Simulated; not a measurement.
A self-consistent single point of BN (F-43m, 2 atoms in the cell) with the unnamed code

Computed with PBE, PAW files (plane waves; the unnamed code).

This input was run:

Unnamed-code input:
```yaml
# BN
crystal:
  lattice:
    - [0.000000, 1.815901, 1.815901]
    - [1.815901, 0.000000, 1.815901]
    - [1.815901, 1.815901, 0.000000]
  atoms:
    - { symbol: B, position: [0.000000, 0.000000, 0.000000] }
    - { symbol: N, position: [0.750000, 0.750000, 0.750000] }
kpoints:
  mp_grid:
    grid: [8, 8, 8]
hamiltonian:
  xc: pbe
  pseudopotentials:
    paw: { folder: ./paw }
    kind: paw
scf:
  occupations:
    method: fixed
output:
  forces: true
  eigenvalues: true
  stress: true
```

Output (repeated stretches shortened):

```
WARN basis.ecutwfc = 420 eV, the default
Pseudopotentials: kind: paw
Pseudopotential: B, paw, valence charge 3
Pseudopotential: N, paw, valence charge 5
Crystal: 2 atoms, lattice volume = 11.976 Å³
Basis set: ecut = 420 eV, 259 PW (Γ), exchange–correlation on 36×36×36 points (8 copies of the dense FFT grid, shifted against one another)
Bands: 8, of which v1, the nominal top of the filled ones, is band 4 counted from 1 (3 counted from 0)
Symmetry: 24 space group operations
Space group: F-43m (ITA 216), of the structure as read, at distance tolerance 2.3e-5 Å
k-points: 29 of 512 (time reversal used)
Initial density: superposition of atomic densities (chi_scale 0.1, normalization cell, long waves kept (reshape's long-wave potential 0.00 eV rms))
Initial wavefunctions: pseudopotential atomic-orbital guess
Eigensolver: davidson
Functional: x = pbe(κ = 0.804, μ = 0.2195149727645171), c = pbe(β = 0.06672455060314922)
SCF iter   1: F=—  HF=-542.911320 eV  |F-HF|=—  |Δ(HF+E_count)|=         —  Δρ=1.42e-1  dr2=1.98e0  ethr=3.10e-3  ⟨swp⟩=3.8  Hψ=1318  notcnv=0  defer=46
all-band conjugate gradients solve this SCF's bands
preconditioner: auto → none
SCF iter   2: F=—  HF=-542.334135 eV  |F-HF|=—  |Δ(HF+E_count)|=   5.77e-1  Δρ=6.38e-2  dr2=2.67e-1  ethr=3.10e-3  ⟨swp⟩=2.0  Hψ=680  notcnv=0  defer=9
SCF iter   3: F=—  HF=-542.282514 eV  |F-HF|=—  |Δ(HF+E_count)|=   5.16e-2  Δρ=2.31e-2  dr2=3.84e-2  ethr=3.10e-3  ⟨swp⟩=3.0  Hψ=385  notcnv=0  defer=46
SCF iter   4: F=—  HF=-542.279267 eV  |F-HF|=—  |Δ(HF+E_count)|=   3.25e-3  Δρ=2.94e-3  dr2=3.69e-4  ethr=4.80e-4  ⟨swp⟩=3.0  Hψ=412  notcnv=0  defer=52
SCF iter   5: F=—  HF=-542.279406 eV  |F-HF|=—  |Δ(HF+E_count)|=   1.39e-4  Δρ=2.83e-4  dr2=4.70e-6  ethr=4.62e-6  ⟨swp⟩=3.0  Hψ=385  notcnv=0  defer=52
SCF iter   6: F=—  HF=-542.279408 eV  |F-HF|=—  |Δ(HF+E_count)|=   1.40e-6  Δρ=1.99e-5  dr2=1.14e-8  ethr=1.25e-9  ⟨swp⟩=5.0  Hψ=1409  notcnv=0
SCF iter   7: F=-542.279408 eV  HF=-542.279408 eV  |F-HF|=2.34e-10  |Δ(HF+E_count)|=   2.37e-8  Δρ=2.07e-6  dr2=4.41e-10  ethr=1.43e-10  ⟨swp⟩=1.1  Hψ=698  notcnv=0
SCF 1 converged in 7 iterations: F = -542.279408 eV  dr2 = 4.41e-10
SCF converged after 7 iterations
Free energy (F): -542.279408 eV
Harris-Foulkes:  -542.279408 eV  (|F-HF|=2.34e-10)
Internal energy: -542.279408 eV  (E = F + TS)
E sigma→0 (E₀):  -542.279408 eV
Fermi energy:    10.947564 eV
--- Per-component energies (eV) ---
  E_band       = 25.140170
  E_kinetic    = 182.820831
  E_local      = -160.280904  (includes V_loc(G=0)·N_el)
  E_nonlocal   = 42.122737
  E_hartree    = 49.391062
  E_xc         = -93.021090
  E_vxc        = -115.018351  (∫ρ·V_xc dr)
  E_paw        = -206.586325  (= ΣΔE_a)
  E_vpaw       = -23.286898  (= ΣTr[D̂ρ^β])
  E_aug_tail   = 0.000917  (compensation charges beyond the density's cutoff)
  E_ewald      = -356.726636
  E_smearing   = -0.000000  (= −TS)
  E_closure    = 0.000000  (closes the sum)
  Σ components = -542.279408   (vs F -542.279408, Δ=0.00e0)
--- Forces (eV/Å), atoms counted from 1 ---
  atom   1  B     -0.00000000     0.00000000    -0.00000000
  atom   2  N      0.00000000     0.00000000     0.00000000
  max |Σ_I F_I| component: 5.27e-16 eV/Å
--- Stress (GPa, compression-positive) ---
       -2.343798      -0.000000      -0.000000
        0.000000      -2.343798       0.000000
       -0.000000       0.000000      -2.343798
  P = ⅓ Tr σ = -2.3438 GPa (-23.438 kbar)
  The stress holds the Pulay correction. Without it, at fixed plane waves, as pw.x and ABINIT print it: P = -2.9404 GPa
--- Band table (eV; the first three rows and the last of 29) ---
  k-point 0: bands = ["-9.1282", "10.9476", "10.9476", "10.9476", "19.7062", "19.7062", "19.7062", "21.0443"]
  k-point 1: bands = ["-8.7533", "9.0898", "10.5732", "10.5732", "20.0278", "20.2676", "20.2676", "22.2595"]
  k-point 2: bands = ["-7.6660", "5.5249", "9.8353", "9.8353", "20.4391", "21.2065", "21.2065", "24.3285"]
  k-point 28: bands = ["-3.3273", "3.4211", "4.0888", "4.5417", "20.4922", "24.0736", "25.3662", "25.3896"]
```

The run converged in 7 iterations.

The starting cell comes from a database of computed structures (which also holds hypothetical and non-ambient phases and stackings), without a prior relaxation at this level. Its lattice was rescaled by a random factor within 2.5 % of one. The unnamed code's pressure includes its estimate of the finite-basis (Pulay) stress. Without the estimate this run gives -2.94 GPa.
